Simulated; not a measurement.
# Worked example: self-consistent single point of CaC₂ (Pnnm, 6 atoms in the cell) in the unnamed code

Level of theory: LDA (PW92), PAW files made with PBE (plane waves; the unnamed code).

Input:

Unnamed-code input:
```yaml
crystal:
  lattice:
    - [4.407230, 0.000000, 0.000000]
    - [0.000000, 5.904350, 0.000000]
    - [0.000000, 0.000000, 3.897340]
  atoms:
    - { symbol: Ca, position: [0.000000, 0.000000, 0.000000] }
    - { symbol: Ca, position: [0.500000, 0.500000, 0.500000] }
    - { symbol: C, position: [0.886660, 0.564470, 0.000000] }
    - { symbol: C, position: [0.113340, 0.435530, 0.000000] }
    - { symbol: C, position: [0.386660, 0.935530, 0.500000] }
    - { symbol: C, position: [0.613340, 0.064470, 0.500000] }
kpoints:
  mp_grid: { grid: [4, 3, 5] }
hamiltonian:
  xc: lda
  pseudopotentials: { paw: { folder: ./paw }, kind: paw }
scf:
  occupations: { method: fixed }
output:
  forces: true
  eigenvalues: true
  stress: true
```

Output, abridged:

```
WARN basis.ecutwfc = 420 eV, the default
WARN dft: RAYON_NUM_THREADS=1 ignored (pool sized by the plan → 1); use --threads N
Pseudopotentials: kind: paw
Pseudopotential: Ca, paw, valence charge 10
Pseudopotential: C, paw, valence charge 4
Crystal: 6 atoms, lattice volume = 101.416 Å³
Basis set: ecut = 420 eV, 1961 PW (Γ)
Bands: 24, of which v1, the nominal top of the filled ones, is band 18 counted from 1 (17 counted from 0)
Symmetry: 8 space group operations
Space group: Pnnm (ITA 58), of the structure as read, at distance tolerance 4.7e-5 Å
k-points: 18 of 60
PAW frozen core: Ca, regenerated for the run's functional, and the local potential with it
PAW frozen core: C, regenerated for the run's functional, and the local potential with it
Initial density: superposition of atomic densities (chi_scale 0.1, normalization cell, long waves kept (reshape's long-wave potential 0.00 eV rms))
Initial wavefunctions: pseudopotential atomic-orbital guess
Eigensolver: davidson
Functional: x = slater, c = lda
SCF iter   1: F=—  HF=-4518.399150 eV  |F-HF|=—  |Δ(HF+E_count)|=         —  Δρ=7.97e-2  dr2=5.77e0  ethr=3.10e-3  ⟨swp⟩=4.4  Hψ=1766  notcnv=0  defer=55
all-band conjugate gradients solve this SCF's bands
preconditioner: auto → Resta (q_TF=auto, 2.296 Å⁻¹)
SCF iter   2: F=—  HF=-4516.525809 eV  |F-HF|=—  |Δ(HF+E_count)|=    1.87e0  Δρ=3.39e-2  dr2=8.51e-1  ethr=3.10e-3  ⟨swp⟩=2.2  Hψ=841  notcnv=0  defer=38
SCF iter   3: F=—  HF=-4516.211837 eV  |F-HF|=—  |Δ(HF+E_count)|=   3.14e-1  Δρ=7.95e-3  dr2=5.62e-2  ethr=2.36e-3  ⟨swp⟩=2.2  Hψ=659  notcnv=0  defer=52
SCF iter   4: F=—  HF=-4516.200904 eV  |F-HF|=—  |Δ(HF+E_count)|=   1.09e-2  Δρ=1.34e-3  dr2=2.31e-3  ethr=1.56e-4  ⟨swp⟩=3.3  Hψ=679  notcnv=0  defer=72
SCF iter   5: F=—  HF=-4516.201183 eV  |F-HF|=—  |Δ(HF+E_count)|=   2.79e-4  Δρ=3.14e-4  dr2=1.03e-4  ethr=6.41e-6  ⟨swp⟩=3.0  Hψ=711  notcnv=0  defer=72
SCF iter   6: F=—  HF=-4516.201219 eV  |F-HF|=—  |Δ(HF+E_count)|=   3.60e-5  Δρ=4.22e-5  dr2=1.73e-6  ethr=2.87e-7  ⟨swp⟩=2.3  Hψ=537  notcnv=0  defer=70
SCF iter   7: F=—  HF=-4516.201217 eV  |F-HF|=—  |Δ(HF+E_count)|=   2.47e-6  Δρ=6.46e-6  dr2=3.49e-8  ethr=2.78e-10  ⟨swp⟩=13.4  Hψ=3065  notcnv=0
SCF iter   8: F=-4516.201217 eV  HF=-4516.201217 eV  |F-HF|=6.64e-11  |Δ(HF+E_count)|=   2.58e-8  Δρ=7.77e-7  dr2=5.88e-10  ethr=9.69e-11  ⟨swp⟩=2.2  Hψ=1329  notcnv=0
SCF 1 converged in 8 iterations: F = -4516.201217 eV  dr2 = 5.88e-10
SCF converged after 8 iterations
Free energy (F): -4516.201217 eV
Harris-Foulkes:  -4516.201217 eV  (|F-HF|=6.64e-11)
Internal energy: -4516.201217 eV  (E = F + TS)
E sigma→0 (E₀):  -4516.201217 eV
Fermi energy:    3.612860 eV
--- Per-component energies (eV) ---
  E_band       = -329.036111
  E_kinetic    = 838.917645
  E_local      = -1978.015143  (includes V_loc(G=0)·N_el)
  E_nonlocal   = 289.602122
  E_hartree    = 619.422299
  E_xc         = -433.141909
  E_vxc        = -538.854608  (∫ρ·V_xc dr)
  E_paw        = -2014.774422  (= ΣΔE_a)
  E_vpaw       = -179.531009  (= ΣTr[D̂ρ^β])
  E_aug_tail   = 0.000054  (compensation charges beyond the density's cutoff)
  E_ewald      = -1839.029523
  E_core_change = 0.817662  (= ΣΔE_core)
  E_smearing   = -0.000000  (= −TS)
  E_closure    = -0.000000  (closes the sum)
  Σ components = -4516.201217   (vs F -4516.201217, Δ=0.00e0)
--- Forces (eV/Å), atoms counted from 1 ---
  atom   1  Ca    -0.00000000    -0.00000000    -0.00000000
  atom   2  Ca    -0.00000000     0.00000000    -0.00000000
  atom   3  C      0.34958504    -0.32174168     0.00000000
  atom   4  C     -0.34958504     0.32174168    -0.00000000
  atom   5  C      0.34958504     0.32174168     0.00000000
  atom   6  C     -0.34958504    -0.32174168    -0.00000000
  max |Σ_I F_I| component: 1.67e-16 eV/Å
--- Stress (GPa, compression-positive) ---
       -5.869978      -0.000000       0.000000
       -0.000000      -5.279375      -0.000000
        0.000000      -0.000000      -4.785305
  P = ⅓ Tr σ = -5.3116 GPa (-53.116 kbar)
  The stress holds the Pulay correction. Without it, at fixed plane waves, as pw.x and ABINIT print it: P = -5.4762 GPa
--- Band table (eV; the first three rows and the last of 18) ---
  k-point 0: bands = ["-34.6088", "-34.5990", "-15.9249", "-15.9083", "-15.8612", "-15.8286", "-15.8236", "-15.7937", "-8.2895", "-8.0062", "0.5357", "1.1358", "1.7372", "2.5998", "2.7491", "2.7563", "3.0463", "3.2922", "6.3457", "6.9795", "7.5851", [...]
  k-point 1: bands = ["-34.6057", "-34.5978", "-15.9125", "-15.8981", "-15.8612", "-15.8596", "-15.8377", "-15.8343", "-8.1909", "-7.9610", "0.5928", "1.0062", "1.6033", "2.2005", "2.3974", "2.9075", "2.9232", "3.1791", "6.7560", "7.2507", "7.6507", [...]
  k-point 2: bands = ["-34.5999", "-34.5969", "-15.9186", "-15.9100", "-15.8838", "-15.8775", "-15.8609", "-15.8520", "-8.0012", "-7.9129", "0.6855", "0.7950", "1.3074", "1.4578", "2.2666", "2.5473", "3.1894", "3.2206", "7.6180", "7.7822", "7.8624", [...]
  k-point 17: bands = ["-34.5974", "-34.5974", "-15.9158", "-15.9158", "-15.8921", "-15.8921", "-15.8611", "-15.8611", "-7.9550", "-7.9550", "0.4014", "0.4014", "1.8803", "1.8803", "2.2126", "2.2126", "3.3917", "3.3917", "7.3260", "7.3260", [...]
```

The run converged in 8 iterations.

The starting cell comes from a database of computed structures (which also holds hypothetical and non-ambient phases and stackings), without a prior relaxation at this level. With a pressure of about -5 GPa the cell is away from its equilibrium volume at this level. The unnamed code's pressure includes its estimate of the finite-basis (Pulay) stress.
